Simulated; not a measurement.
**A self-consistent single point of MgWBr4O (C2, 7 atoms in the cell) with the unnamed code**

Computed with PBEsol+U, PAW files made with PBE (plane waves; the unnamed code).

Input as run:

Unnamed-code input:
```yaml
crystal:
  lattice:
    - [6.69362000, -1.96629000, 0.00000000]
    - [6.69362000, 1.96629000, 0.00000000]
    - [-6.69103900, 0.00000000, 6.69445000]
  atoms:
    - { symbol: Mg, position: [0.23117000, 0.76883000, 0.50000000] }
    - { symbol: W, position: [0.98446000, 0.01554000, 0.00000000], spin: 1.0 }
    - { symbol: Br, position: [0.01395000, 0.14497000, 0.35024000] }
    - { symbol: Br, position: [0.85503000, 0.98605000, 0.64976000] }
    - { symbol: Br, position: [0.75809000, 0.70041000, 0.80867000] }
    - { symbol: Br, position: [0.29959000, 0.24191000, 0.19133000] }
    - { symbol: O, position: [0.48415000, 0.51585000, 0.00000000] }
kpoints:
  mp_grid: { grid: [4, 4, 2] }
hamiltonian:
  xc: pbesol
  pseudopotentials: { paw: { folder: ./paw }, kind: paw }
  hubbard:
    sites:
      - { species: W, l: d, u_eff: 6.2 }
    projectors: ortho-atomic
magnetization:
  spin_polarized: true
scf:
  occupations: { method: gaussian, width: 0.01 }
output:
  forces: true
  eigenvalues: true
  stress: true
```

Output (repeated stretches shortened):

```
WARN basis.ecutwfc = 420 eV, the default
WARN dft: RAYON_NUM_THREADS=1 ignored (pool sized by the plan → 1); use --threads N
basis.fft_grid_basis auto: the FFT boxes are laid along the combinations [[1, -1, 0], [0, 1, 0], [1, 0, 1]] of the cell's own vectors, 3.933, 6.976 and 6.977 Å …
Pseudopotentials: kind: paw
Pseudopotential: Mg, paw, valence charge 10
Pseudopotential: W, paw, valence charge 14
Pseudopotential: Br, paw, valence charge 7
Pseudopotential: O, paw, valence charge 6
Crystal: 7 atoms, lattice volume = 176.219 Å³
Basis set: ecut = 420 eV, 3463 PW (Γ), FFT grids on a1−a2, a2, a1+a3, exchange–correlation on 54×96×96 points (8 copies of the dense FFT grid, shifted against one another)
Bands: 37, of which v1, the nominal top of the filled ones, is band 29 counted from 1 (28 counted from 0)
Symmetry: 2 space group operations
Space group: C2 (ITA 5), of the structure as read, at distance tolerance 5.6e-5 Å
Magnetic group: BNS 5.13 (UNI 20), of the structure as read, at distance tolerance 5.6e-5 Å
k-points: 14 of 32 (time reversal used)
PAW frozen core: Mg, regenerated for the run's functional, and the local potential with it
PAW frozen core: W, regenerated for the run's functional, and the local potential with it
PAW frozen core: Br, regenerated for the run's functional, and the local potential with it
PAW frozen core: O, regenerated for the run's functional, and the local potential with it
Initial density: superposition of atomic densities (chi_scale 0.1, normalization cell, long waves kept (reshape's long-wave potential 0.73 eV rms))
Starting moments: Σ|m| = 1 μB on 1 of 7 sites
Initial wavefunctions: pseudopotential atomic-orbital guess
Eigensolver: davidson
Functional: x = pbesol(κ = 0.804, μ = 0.12345679012345678), c = pbesol(β = 0.046)
SCF iter   1: F=—  HF=-23678.895023 eV  |F-HF|=—  |Δ(HF+E_count)|=         —  Δρ=4.44e-2 (↑4.44e-2 ↓3.18e-2)  dr2=4.28e1  dr2_m=2.48e-1  M=0.231 μB ∫|m|=0.847 μB  β_m=0.30  ethr=3.10e-3  ⟨swp⟩=7.6  Hψ=5144  notcnv=0
all-band conjugate gradients solve this SCF's bands
preconditioner: auto → Kerker (q_TF=auto, 2.267 Å⁻¹)
spin=Collinear: Kerker preconditioning applied to the charge; magnetization (m = ρ↑ − ρ↓) channel mixes plain (no charge-response kernel on spin).
SCF iter   2: F=—  HF=-23675.513794 eV  |F-HF|=—  |Δ(HF+E_count)|=    3.38e0  Δρ=2.30e-2 (↑2.10e-2 ↓2.30e-2)  dr2=1.22e1  dr2_m=1.53e-1  M=1.312 μB ∫|m|=1.635 μB  β_m=1.00  ethr=3.10e-3  ⟨swp⟩=3.1  Hψ=2123  notcnv=0  defer=73
preconditioner: auto → Resta (q_TF=auto, 2.267 Å⁻¹)
   [... lines left out ...]
SCF iter  11: F=—  HF=-23675.340650 eV  |F-HF|=—  |Δ(HF+E_count)|=   4.78e-5  Δρ=4.11e-5 (↑4.11e-5 ↓9.60e-6)  dr2=1.52e-6  dr2_m=7.40e-7  M=2.000 μB ∫|m|=2.882 μB  β_m=0.97  ethr=2.62e-8  ⟨swp⟩=2.1  Hψ=1557  notcnv=0  defer=79
SCF iter  12: F=—  HF=-23675.340661 eV  |F-HF|=—  |Δ(HF+E_count)|=   1.12e-5  Δρ=1.81e-5 (↑1.81e-5 ↓1.04e-5)  dr2=6.44e-7  dr2_m=2.09e-7  M=2.000 μB ∫|m|=2.882 μB  β_m=0.99  ethr=2.62e-9  ⟨swp⟩=2.2  Hψ=1790  notcnv=0  defer=79
iter 13 did not close the SCF: its close was put off for a magnetic moment that had not settled (scf_convergence_deferred on its scf_iter line)
SCF iter  13: F=-23675.340662 eV  HF=-23675.340662 eV  |F-HF|=1.33e-8  |Δ(HF+E_count)|=   1.34e-6  Δρ=5.45e-6 (↑5.45e-6 ↓3.38e-6)  dr2=6.04e-8  dr2_m=1.89e-8  M=2.000 μB ∫|m|=2.882 μB  β_m=0.99  ethr=1.72e-10  ⟨swp⟩=11.5  Hψ=5563  notcnv=0
SCF iter  14: F=-23675.340662 eV  HF=-23675.340662 eV  |F-HF|=1.99e-9  |Δ(HF+E_count)|=   9.96e-8  Δρ=1.02e-6 (↑1.02e-6 ↓8.26e-7)  dr2=2.57e-9  dr2_m=8.19e-10  M=2.000 μB ∫|m|=2.882 μB  ethr=1.04e-10  ⟨swp⟩=2.0  Hψ=3491  notcnv=0
SCF 1 converged in 14 iterations: F = -23675.340662 eV  dr2 = 2.57e-9
Crystal: 7 atoms, lattice volume = 176.219 Å³
Initial density: read from a saved state, or passed on in memory by an earlier SCF of this step, an earlier step, the calling program or the single point that …
Starting moments: Σ|m| = 1 μB on 1 of 7 sites; this step starts from the density that it was given
Initial wavefunctions: those read from a saved state, or passed on in memory by an earlier step or the calling program
iter 1 solved again at ethr=4.43e-12 eV; its pass at ethr=1.72e-6 eV (dr2=2.57e-9 eV) is discarded
SCF iter   1: F=—  HF=-23675.340662 eV  |F-HF|=—  |Δ(HF+E_count)|=         —  Δρ=1.02e-6 (↑1.02e-6 ↓8.26e-7)  dr2=2.57e-9  dr2_m=8.20e-10  M=2.000 μB ∫|m|=2.882 μB  ethr=4.43e-12  ⟨swp⟩=1.0  Hψ=5199  notcnv=0
preconditioner: auto → Resta (q_TF=auto, 2.267 Å⁻¹)
spin=Collinear: Resta preconditioning applied to the charge; magnetization (m = ρ↑ − ρ↓) channel mixes plain (no charge-response kernel on spin).
SCF iter   2: F=—  HF=-23675.340664 eV  |F-HF|=—  |Δ(HF+E_count)|=   1.87e-6  Δρ=2.74e-5 (↑2.74e-5 ↓2.63e-5)  dr2=8.07e-6  dr2_m=3.08e-8  M=2.000 μB ∫|m|=2.882 μB  ethr=1.72e-6  ⟨swp⟩=1.0  Hψ=3336  notcnv=0
SCF iter   3: F=—  HF=-23675.340663 eV  |F-HF|=—  |Δ(HF+E_count)|=   1.79e-6  Δρ=4.63e-6 (↑4.32e-6 ↓4.63e-6)  dr2=8.29e-8  dr2_m=2.61e-9  M=2.000 μB ∫|m|=2.882 μB  ethr=1.72e-10  ⟨swp⟩=2.0  Hψ=2879  notcnv=0
SCF iter   4: F=-23675.340663 eV  HF=-23675.340663 eV  |F-HF|=6.37e-10  |Δ(HF+E_count)|=   1.19e-8  Δρ=3.23e-7 (↑3.23e-7 ↓3.06e-7)  dr2=9.14e-10  dr2_m=5.59e-11  M=2.000 μB ∫|m|=2.882 μB  ethr=1.66e-10  ⟨swp⟩=1.0  Hψ=2266  notcnv=0
an SCF along what the orbitals of the run's state read of its open shells (or to have them read …
Crystal: 7 atoms, lattice volume = 176.219 Å³
Symmetry: 1 space group operations
   [... lines left out ...]
preconditioner: auto → Resta (q_TF=auto, 2.267 Å⁻¹)
spin=Collinear: Resta preconditioning applied to the charge; magnetization (m = ρ↑ − ρ↓) channel mixes plain (no charge-response kernel on spin).
Absolute magnetization: 2.8801 μB (∫|ρ↑−ρ↓|, with the PAW one-centre terms)
Free energy (F): -23675.340662 eV
Fermi energy:    5.128286 eV
   [... lines left out ...]
       -2.388004       0.000000       0.035119
        0.000000      -3.384097      -0.000000
        0.035119      -0.000000      -2.812112
  P = ⅓ Tr σ = -2.8614 GPa (-28.614 kbar)
  The stress holds the Pulay correction. Without it, at fixed plane waves, as pw.x and ABINIT print it: P = -2.9150 GPa
--- Band table (eV; the first three rows and the last of 28) ---
  k-point 0 ↑: bands = ["-70.9033", "-70.7159", "-37.8824", "-37.8282", "-37.8236", "-35.0993", "-34.9523", "-34.9201", "-13.3598", "-10.1811", "-9.6628", "-9.5641", "-9.5188", "-0.8657", "-0.6830", "0.5348", "0.5526", "0.8981", "1.0686", "1.4937", [...]
  k-point 1 ↑: bands = ["-70.9033", "-70.7159", "-37.8824", "-37.8282", "-37.8236", "-35.0993", "-34.9523", "-34.9201", "-13.3584", "-9.9907", "-9.8701", "-9.6320", "-9.4596", "-0.6876", "-0.2068", "-0.0324", "0.7160", "0.8689", "1.0488", "1.4709", [...]
  k-point 2 ↑: bands = ["-70.9032", "-70.7162", "-37.8829", "-37.8281", "-37.8236", "-35.0980", "-34.9753", "-34.9188", "-12.8555", "-10.0188", "-9.6350", "-9.5435", "-9.4789", "-0.8691", "-0.6994", "-0.5591", "-0.3843", "0.0791", "0.7845", [...]
  k-point 13 ↓: bands = ["-70.9008", "-69.7909", "-37.8796", "-37.8254", "-37.8204", "-33.8774", "-33.8414", "-33.5320", "-13.6636", "-9.9756", "-9.9162", "-9.5612", "-9.5080", "-0.1932", "0.0983", "0.9121", "0.9691", "1.3743", "1.8135", "1.8653", [...]
Occupation matrices written to occupation_matrices
```

The run converged in 22 iterations.

The starting cell comes from a database of computed structures (which also holds hypothetical and non-ambient phases and stackings), without a prior relaxation at this level. Spin-orbit coupling is off. With one magnetic atom in the cell only a parallel order is possible. With U or open f shells several self-consistent states can exist. The unnamed code's pressure includes its estimate of the finite-basis (Pulay) stress.

These are the values that this program gave, and no reference: magnets with a U can end in a higher state.

Cost on one core of a shared machine: roughly 60 s.
